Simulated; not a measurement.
Effect of uniaxial strain ε_xx = +2.00 % on PtSe2

The reference is PtSe$_{2}$ in the CdI2 type structure (space group P-3m1, No. 164; a = 3.739 Å, c = 4.635 Å; layered; relaxed with 0.1 eV smearing). Axes: x lies along a and z along c of the hexagonal cell.

Perturbation: uniaxial strain ε_xx = +2.00 %, all other strain components held at zero, atoms relaxed at fixed cell.

Level of theory: DFT with PBEsol-D3(BJ), PAW potentials and a 420 eV plane-wave cutoff, without spin-orbit coupling. Settings: 18×18×13 k-points, 0.1 eV Fermi–Dirac smearing.

* **Volume per atom**: 19.08 Å³ (base 18.70 Å³)
* **Space group**: C2/m (No. 12) (base P-3m1 (No. 164))
* **Energy relative to the base (free energy F)**: +4.9 meV/atom
* **Pressure (mean of the normal stresses, compression positive)**: -2.2 GPa (base 0.0 GPa)
* **Band gap**: zero (base zero)
* **Largest internal atomic displacement**: 0.018 Å
* **Stress (xx, yy, zz, yz, xz, xy; compression positive)**: (-4.2, -1.3, -1.0, 0.6, 0.0, 0.0) GPa

Final structure:

```
CELL_PARAMETERS angstrom
      3.81330     0.00000     0.00000
     -1.90665     3.23766     0.00000
      0.00000     0.00000     4.63504
ATOMIC_POSITIONS crystal
  Pt 0.00000 0.00000 0.00000
  Se 0.33488 0.66976 0.26870
  Se 0.66512 0.33024 0.73130
```

Whether these cells are dynamically stable was not tested. All final runs are without spin polarisation.
